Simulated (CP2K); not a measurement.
## A short convergence ladder for TlI (Pm-3m, 2 atoms in the cell)

```
TlI
1.0
    4.25940     0.00000     0.00000
    0.00000     4.25940     0.00000
    0.00000     0.00000     4.25940
Tl I
1 1
Cartesian
  0.00000   0.00000   0.00000
  2.12970   2.12970   2.12970
```

Base method: LDA (Pade form), GPW, DZVP-MOLOPT-SR-GTH basis, GTH-PADE potentials (GTH_POTENTIALS) (CP2K 2026.2).

Base settings: CUTOFF = 500 Ry; REL_CUTOFF = 40 Ry; KPOINTS/SCHEME = MONKHORST-PACK 5 5 5; XC_FUNCTIONAL = PADE; Tl/BASIS_SET = DZVP-MOLOPT-SR-GTH-q13; Tl/POTENTIAL = GTH-PADE-q13; I/BASIS_SET = DZVP-MOLOPT-SR-GTH-q7; I/POTENTIAL = GTH-PADE-q7; METHOD = GPW; EPS_DEFAULT = 1e-10.

**The size of the supercell around a displaced atom**

On TlI (Pm-3m, 2 atoms in the cell), and larger cells.

In this ladder: SMEAR/METHOD = FERMI_DIRAC; ELECTRONIC_TEMPERATURE = 580.23 K.

Steps: 1 x 1 x 1 supercell, one Tl atom moved by 0.02 angstrom along z; then the same displacement in 2 x 1 x 1, 2 x 2 x 1, 2 x 2 x 2 and 3 x 2 x 2 supercells, with the mesh thinned roughly in proportion. The first three cells are one unit cell thick along z, so the moved atom's periodic images along z move with it as a whole row; only the last two cells (16 and 24 atoms) separate them by a Tl atom at rest.

Only quantities that move along the ladder and can be compared are tabulated.

```tsv
atoms	largest change of a force by the displacement (eV/Å)
2	0.0030
4	0.0019
8	0.0022
16	0.0094
24	0.0093
```

Smallest size that holds the largest change of a force by the displacement within 0.005 eV/Å of the last step, with all finer ones: 16; the step before is off by 0.0072 eV/Å.

On the base run: the starting cell comes from a database of computed structures (which also holds hypothetical and non-ambient phases and stackings), without a prior relaxation at this level. Its lattice was rescaled by up to half a per cent. Values carry the incompleteness of an atom-centred basis.

Left out of this page: 1 run of the series stopped by limits of time or memory.
